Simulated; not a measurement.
# NbP: alloy series

The reference is NbP (space group I4_1md, No. 109; a = 3.3471 Å, c = 11.4268 Å).

The other end (x = 1) is YP (space group I4_1md, No. 109; a hypothetical phase, not in the database extracts checked): 23.30 Å³/atom, gap zero; this end may not be an ambient phase.

Y replaces a fraction x of Nb; each row is one arrangement (x, atoms in the cell, starting space group or random), fully relaxed.

Calculations: Kohn–Sham DFT with the PBE functional, run with PAW and 420 eV plane waves, spin-orbit coupling left out.

| Y fraction x | volume per atom (Å³/atom) |
|---|---|
| 0 | 16.002 |
| 0.25 (Pmm2, 8 atoms) | 17.531 |
| 0.5 (Pc, 8 atoms) | ? |
| 0.75 (Cm, 8 atoms) | 21.156 |
| 1 | 23.303 |

Task: Fit V(x) = (1 − x) V(0) + x V(1) − b x(1 − x) with the ends held (b = 0 is Vegard's rule) to the rows shown and predict the withheld row.

Result: Least squares on the printed values gives b = 1.65 Å³/atom, against 19.652 Å³/atom from the straight line alone (largest residual 0.013 Å³/atom); this predicts 19.240 Å³/atom, and the run gives 19.237 Å³/atom, 0.003 lower.

These are small ordered cells, not random alloys; other orderings at the same x differ. Whether these cells are dynamically stable was not tested. All final runs are without spin polarisation. The zero or small gap of NbP, YP and YNbP2 can change with the level of theory.
